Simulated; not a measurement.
Consider this model of liquid or glassy (it is in mid-quench) IGZO (In6Ga12Zn9O35). The frame is taken from the quench, at a set temperature of 1667 K (mean kinetic temperature of the ramp that ends there 1667 K), run with the CHGNet potential and a short-range wall. O atoms were pushed apart under 1.9 Å during the dynamics, to hinder bonds among them. The volume is set by the preparation, not predicted. It is a model cell: composition and starting density were chosen by hand, and all elements were melted together. Formal charges leave 2 electrons over. The stretch lasted under a few ps.

```xyz
62
Lattice="9.1596 0.0000 0.0000 0.0000 9.1596 0.0000 0.0000 0.0000 9.1596" Properties=species:S:1:pos:R:3 pbc="T T T"
In     4.0864     4.4427     2.0170
In     5.5239     5.9932     7.7137
In     0.1957     0.8041     1.5076
In     8.7765     3.1385     8.0130
In     5.1393     0.1557     8.4341
In     6.1661     6.3913     1.7945
Ga     8.9299     7.2252     0.6070
Ga     1.6017     4.0046     5.2192
Ga     8.1157     7.8503     4.1561
Ga     4.7107     8.6157     5.0542
Ga     8.2823     2.2355     4.2300
Ga     2.0424     7.3711     6.4610
Ga     6.9379     3.2287     1.1984
Ga     3.5753     5.7615     4.6158
Ga     5.9812     0.4032     2.5676
Ga     2.3309     1.2841     7.2356
Ga     7.0555     4.8399     4.5784
Ga     3.2715     1.7154     1.2825
Zn     8.6497     6.2205     7.2395
Zn     8.2460     0.0538     7.1652
Zn     4.6089     2.4676     5.1013
Zn     0.7323     3.8438     2.2252
Zn     2.7922     7.5291     0.4498
Zn     2.5599     1.2610     4.1847
Zn     6.4713     2.2816     6.5686
Zn     3.2585     4.3207     8.0191
Zn     1.1154     6.6650     2.9850
O      0.0472     8.2965     2.7593
O      5.2434     0.7846     6.4370
O      7.6304     5.9453     8.9330
O      1.3114     6.0724     1.1865
O      6.0848     4.4278     2.0855
O      8.4598     7.7670     6.0124
O      1.5721     6.3518     4.9421
O      8.4555     1.6085     6.0568
O      8.6021     3.6985     0.9108
O      3.9744     6.3168     2.4563
O      6.8600     2.2627     8.4517
O      5.1182     1.5235     1.3522
O      4.2909     0.7539     3.9148
O      3.7003     4.6781     6.0909
O      4.7764     4.6991     9.0825
O      3.7005     1.7132     8.3516
O      0.9798     1.6236     8.5464
O      6.7917     4.9059     6.3409
O      7.6485     6.2406     3.3052
O      2.8841     3.7534     3.7703
O      6.5578     8.7376     4.0656
O      8.1281     0.0008     9.0026
O      0.9904     7.3441     7.9886
O      2.4133     3.6168     1.0255
O      4.2791     7.0934     5.7385
O      6.1579     8.4269     1.0449
O      2.7811     9.0756     6.1019
O      0.9152     4.4274     7.1942
O      6.4842     2.7546     4.7535
O      3.9965     7.2348     8.2919
O      2.1572     0.1270     1.3470
O      0.7552     1.9590     3.0140
O      7.4446     1.6629     2.3668
O      2.6618     2.5023     5.9325
O      8.8772     3.9854     4.2082
```

Level of theory: PBE, scalar-relativistic without spin-orbit coupling (plane waves to 420 eV, PAW). Sampling: the zone centre alone; Fermi-Dirac width 0.1 eV; no spin polarisation.

Problem. What static pressure (without the ions' kinetic part) does the frame have on this sampling and cutoff?

Solution. 5.47 GPa

Problem. Predict the force on each atom.

Solution. 
```csv
atom,Fx,Fy,Fz
In1,-3.31,-3.61,-1.85
In2,1.26,-0.56,-1.17
In3,-1.23,0.40,-3.50
In4,0.42,-1.22,0.51
In5,0.54,0.63,1.31
In6,0.32,3.25,-1.54
Ga7,-0.09,-0.06,-2.04
Ga8,-0.35,0.11,2.07
Ga9,-0.05,-0.11,1.81
Ga10,2.02,2.19,1.63
Ga11,0.17,-1.94,-0.61
Ga12,0.18,1.07,0.88
Ga13,-0.31,-4.55,-2.21
Ga14,-0.14,-0.12,-0.73
Ga15,0.00,1.45,-1.72
Ga16,-1.60,0.40,2.35
Ga17,1.32,-0.81,-1.10
Ga18,-1.27,0.17,-3.00
Zn19,0.21,-1.07,-0.51
Zn20,0.80,0.56,0.44
Zn21,-1.54,0.85,0.04
Zn22,1.35,0.18,-0.19
Zn23,-1.84,0.08,1.55
Zn24,-3.20,0.77,-0.20
Zn25,1.25,0.07,1.86
Zn26,-1.45,-1.05,0.03
Zn27,0.81,-0.20,0.35
O28,0.15,-0.95,0.14
O29,0.54,-1.37,-0.63
O30,-0.59,1.38,0.50
O31,-0.89,1.48,0.67
O32,0.01,-0.10,3.09
O33,-0.17,-1.03,-1.83
O34,1.17,-0.87,-1.15
O35,0.30,0.68,-0.85
O36,0.93,0.28,-0.72
O37,0.30,2.90,2.47
O38,-0.11,1.18,0.43
O39,-1.29,1.20,0.46
O40,0.46,0.56,-2.00
O41,0.31,-0.07,0.86
O42,-0.01,-0.29,0.20
O43,0.27,-0.16,1.72
O44,0.28,0.02,-1.10
O45,0.12,1.12,1.18
O46,-0.53,-1.05,1.18
O47,0.34,1.24,-0.35
O48,-1.65,-0.30,0.99
O49,1.04,-2.16,1.63
O50,0.97,0.15,0.03
O51,1.23,-1.66,0.40
O52,0.36,-1.76,-0.55
O53,-0.99,-2.16,0.99
O54,-1.68,-1.43,-0.84
O55,0.90,1.18,-2.08
O56,-0.77,2.05,-1.62
O57,0.57,1.69,-0.61
O58,2.38,-0.40,0.12
O59,1.73,0.33,3.17
O60,0.18,0.33,0.96
O61,-0.96,-0.30,-1.92
O62,0.84,1.38,0.61
```
(forces in eV/Å)
